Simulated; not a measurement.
Consider the formation energy of MgS (zinc blende, F-43m) from the elements. Reaction: S (Fddd) + Mg (hcp) → MgS (zinc blende). Negative: the products are lower in energy. The value is per atom of the solid.

MgS (zinc blende, F-43m), 2 atoms in the cell, k-point mesh 10×10×10 on the run's own vectors.
```yaml
crystal:
  lattice:
    - [0.00000, 2.81317, 2.81317]
    - [2.81317, 0.00000, 2.81317]
    - [2.81317, 2.81317, 0.00000]
  atoms:
    - { symbol: Mg, position: [0.00000, 0.00000, 0.00000] }
    - { symbol: S, position: [0.75000, 0.75000, 0.75000] }
```

S (Fddd), 32 atoms in the cell, k-point mesh 4×4×4 on the run's own vectors. Conventional cell: a = 10.321 Å, b = 12.692 Å, c = 24.375 Å, α = 90.00°, β = 90.00°, γ = 90.00°.

Mg (hcp, P6₃/mmc), 2 atoms in the cell, k-point mesh 24×24×12 on the run's own vectors. Conventional cell: a = 3.1370 Å, b = 3.1370 Å, c = 5.1011 Å, α = 90.00°, β = 90.00°, γ = 120.00°.

Plane-wave PAW calculations with the program, its default PAW set, cutoff 500 eV. The structures are at rest with PBE+D3(BJ); other levels are single points on them. Neutral cells; Fermi-Dirac smearing of at most 0.10 eV in the solids, energies taken to zero width. The lattices are those relaxed with PBE+D3(BJ), so at other levels the solids can be strained, which adds to the spread. Larger cells are relaxed from a start prepared with the learned potential CHGNet, on a coarser mesh till forces fall under 0.03 eV/Å, which some starts already meet. A dispersion term (D3(BJ), or D4 for r2SCAN) was computed beside these levels and is taken off wherever the name lacks it. No zero-point or thermal terms. Cells are local rest points, mostly with their start's symmetry.

Task: Estimate the value that r2SCAN+D4 returns for this input.

Result: -1.67 eV/atom, for S (Fddd) + Mg (hcp) → MgS (zinc blende).

Task: What do the other levels give, and how wide is the spread?

Result: 
```csv
Method,value (eV/atom),less r2SCAN+D4
r2SCAN,-1.65,0.02
```

The levels shown span 0.02 eV/atom, from r2SCAN+D4 (-1.67) to r2SCAN (-1.65).
